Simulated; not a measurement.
Input and output of a zone-centre phonon calculation for Sr2MoO4 (I4/mmm, 7 atoms in the cell).

Method: LDA (PW92), PAW files made with PBE (plane waves).

```yaml
crystal:
  lattice:
    - [-1.94678, 1.94678, 6.48370]
    - [1.94678, -1.94678, 6.48370]
    - [1.94678, 1.94678, -6.48370]
  atoms:
    - { symbol: Sr, position: [0.35106, 0.35106, 0.00000] }
    - { symbol: Sr, position: [0.64894, 0.64894, 0.00000] }
    - { symbol: Mo, position: [0.00000, 0.00000, 0.00000] }
    - { symbol: O, position: [0.50000, 0.00000, 0.50000] }
    - { symbol: O, position: [0.00000, 0.50000, 0.50000] }
    - { symbol: O, position: [0.83682, 0.83682, 0.00000] }
    - { symbol: O, position: [0.16318, 0.16318, 0.00000] }
```

Reference input (self-consistent single point, DFT, PBEsol, plane waves, PAW files made with PBE): kpoints.mp_grid.grid = 7 7 7; hamiltonian.xc = pbesol; hamiltonian.pseudopotentials = {kind: paw} (the program's default PAW files); scf.occupations.method = gaussian; scf.occupations.width = 0.05 eV. This run's input differs from it in these lines:

Input:
```diff
@@ -17,3 +17,3 @@
 hamiltonian:
-  xc: pbesol
+  xc: lda
   pseudopotentials: { paw: { folder: ./paw }, kind: paw }
@@ -21,6 +21,4 @@
   occupations: { method: gaussian, width: 0.05 eV }
-output:
-  forces: true
-  eigenvalues: true
-  stress: true
+phonons:
+  method: dfpt
```

The program printed (abridged):

```
SCF iter   1: F=—  HF=-13968.049299 eV  |F-HF|=—  |Δ(HF+E_count)|=         —  Δρ=1.19e-1  dr2=4.87e1  ethr=3.10e-3  ⟨swp⟩=13.4  Hψ=14082  notcnv=0  defer=1
all-band conjugate gradients solve this SCF's bands
preconditioner: auto → Kerker (q_TF=auto, 2.499 Å⁻¹)
SCF iter   2: F=—  HF=-13962.020013 eV  |F-HF|=—  |Δ(HF+E_count)|=    6.03e0  Δρ=4.11e-2  dr2=3.80e0  ethr=3.10e-3  ⟨swp⟩=4.2  Hψ=5527  notcnv=0  defer=107
   [... lines left out ...]
SCF iter  15: F=—  HF=-13960.971428 eV  |F-HF|=—  |Δ(HF+E_count)|=  8.37e-11  Δρ=3.67e-7  dr2=1.49e-10  ethr=5.22e-12  ⟨swp⟩=2.6  Hψ=3528  notcnv=0  defer=109
SCF iter  16: F=—  HF=-13960.971428 eV  |F-HF|=—  |Δ(HF+E_count)|=  7.28e-12  Δρ=1.19e-7  dr2=1.57e-11  ethr=1.00e-12  ⟨swp⟩=1.0  Hψ=2194  notcnv=0  defer=109
SCF iter  17: F=—  HF=-13960.971428 eV  |F-HF|=—  |Δ(HF+E_count)|=    0.00e0  Δρ=1.16e-7  dr2=1.15e-11  ethr=1.00e-12  ⟨swp⟩=19.2  Hψ=15933  notcnv=0
SCF iter  18: F=-13960.971428 eV  HF=-13960.971428 eV  |F-HF|=5.46e-12  |Δ(HF+E_count)|=  3.64e-12  Δρ=1.46e-8  dr2=2.87e-13  ethr=1.00e-12  ⟨swp⟩=6.0  Hψ=9702  notcnv=0
SCF 1 converged in 18 iterations: F = -13960.971428 eV  dr2 = 2.87e-13
DFPT response loops at Γ: preconditioner auto → Kerker (q_TF=auto, 2.499 Å⁻¹) (partly filled bands, converged f_vac=0.011) …
Free energy (F): -13960.971428 eV
Internal energy: -13960.963874 eV  (E = F + TS)
E sigma→0 (E₀):  -13960.967651 eV
Entropy (-TS):   -0.007555 eV (-1.079 meV/atom)
Fermi energy:    11.817391 eV
--- Phonons (Γ-DFPT): 9 representative perturbations + reference, on 64 of 343 k-points (Σ response iterations 30) ---
  k mesh reduced under 4 symmetry operations, with k and −k counted as one. Each operation leaves every solved displacement unchanged or reverses it
  ASR residual: 2.220e-5 → 0.000e0 eV/Å²; symmetrization residual: 1.185e-5 eV/Å²
  ASR residual per site (eV/Å²): 1.66e-5 1.66e-5 1.32e-5 2.22e-5 2.22e-5 6.25e-6 6.25e-6
  Γ frequencies (cm⁻¹): 0.00 0.00 0.00 85.46 85.46 106.33 106.33 168.48 173.62 199.00 199.00 222.52 222.52 390.87 398.36 398.48 398.48 502.26 504.16 661.98 661.98
  non-analytic LO–TO correction: not included (Born effective charges unavailable; polar crystals: no LO–TO splitting at Γ)
```

The run converged in 18 iterations. 

Summary of the result:
- Free energy E − TS (on the zero of these files) = -13960.9714 eV
- Fermi level (on the code's own zero) = 11.82 eV
- Zone-centre frequencies (cm⁻¹; negative means imaginary) = 0, 0, 0, 85, 85, 106, 106, 168, 174, 199, 199, 223, 223, 391, 398, 398, 398, 502, 504, 662, 662

The starting cell comes from a database of computed structures (which also holds hypothetical and non-ambient phases and stackings), without a prior relaxation at this level. Spin polarisation is off.

Cost on one core of a shared machine: roughly 4 min.
